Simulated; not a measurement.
Response to strain in HfO2

Consider HfO$_{2}$ in the fluorite structure (space group Fm-3m, No. 225; a = 5.0438 Å). Axes: x, y, z lie along the cube axes.

Strains are applied to the cell and any free atomic positions relax; under biaxial strain the out-of-plane vector relaxes too.

Method: PBEsol, no spin-orbit coupling.

**Question.** Only one of these has a direct gap. Which?
A) biaxial strain −3.00 %, plane normal [001], relaxed out of plane
B) biaxial strain −1.50 %, plane normal [001], relaxed out of plane
C) biaxial strain +1.50 %, plane normal [001], relaxed out of plane
D) biaxial strain +0.50 %, plane normal [001], relaxed out of plane
E) biaxial strain +2.00 %, plane normal [001], relaxed out of plane

**Answer.** D, biaxial strain +0.50 %, plane normal [001], relaxed out of plane. Computed: biaxial strain +2.00 %, plane normal [001], relaxed out of plane: indirect, M → X; biaxial strain +0.50 %, plane normal [001], relaxed out of plane: direct at M; biaxial strain −1.50 %, plane normal [001], relaxed out of plane: indirect, X → Γ; biaxial strain −3.00 %, plane normal [001], relaxed out of plane: indirect, X → Γ; biaxial strain +1.50 %, plane normal [001], relaxed out of plane: indirect, M → X

Spin-orbit coupling, missing from the scalar runs, can matter with Hf. No phonon test of stability was made. This is not the structure that HfO2 has at room temperature and ambient pressure. Labels are those of the standard path for the cell's own space group.
